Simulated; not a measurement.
```xyz
16
Lattice="6.6161 0.0000 0.0000 0.0000 5.7120 -0.0041 0.0000 -0.0038 5.3789" Properties=species:S:1:pos:R:3 pbc="T T T"
Ga    -0.1824     1.9994     0.0500
Ga     3.4905     1.9994     0.0500
Ga     1.6540     4.5015     0.0472
Ga     4.9621     4.8253     0.0320
Ga     1.6540     0.9468     2.3810
Ga     4.9621     0.9529     2.7250
Ga     3.3290     3.8090     2.7233
Ga    -0.0209     3.8090     2.7233
N     -0.0656     1.9366     2.0162
N      3.3736     1.9366     2.0162
N      1.6540     4.6624     2.0187
N      4.9621     4.7805     2.0464
P      1.6540     0.9295     4.6756
N      4.9621     0.9487     4.7117
N      3.3870     3.8160     4.7230
N     -0.0789     3.8160     4.7230
```

The mixing enthalpy is taken against the end members in the wurtzite type (which need not be the stable form of GaP), relaxed in the same cell and mesh.

Methods: PBE (plane waves to 420 eV, PAW); HSE06 (plane waves to 420 eV, PAW). Geometries and values that name no level are of the first. No spin–orbit coupling; PBE gaps are too small against experiment. Its k-point mesh 3×4×4, Fermi–Dirac width 0.01 eV. HSE06 ran on meshes of its own (2×3×3); its edges and gaps are taken over the mesh and over extra points off it, mostly where PBE has its edges.

Problem. Give the composition and order of this alloy cell, and its volume, bond lengths, mixing enthalpy and gap.

Solution. A 16-atom cell of Ga(N,P) started in the wurtzite structure, site fractions N 0.875, P 0.125, short-range order -0.14 among the nearest mixed sites (0 is random, a negative value favours unlike neighbours), space group Pm at the end.
| Item | Value |
|---|---|
| volume per atom | 12.70 Å³ |
| Ga–N bonds (within 1.22 times the sum of covalent radii) | 1.992 Å on average, from 1.943 to 2.028 (28) |
| Ga–P bonds (within 1.22 times the sum of covalent radii) | 2.268 Å on average, from 2.253 to 2.295 (4) |
| mixing enthalpy per site of the mixed sublattice | 185 meV |
| departure of the mean lattice parameter from Vegard's line | under 0.15 %, inside the noise of the relaxations |
| PBE gap over the mesh and listed points off it | 1.06 eV |
| HSE06 gap (2×3×3 mesh) | 2.17 eV |
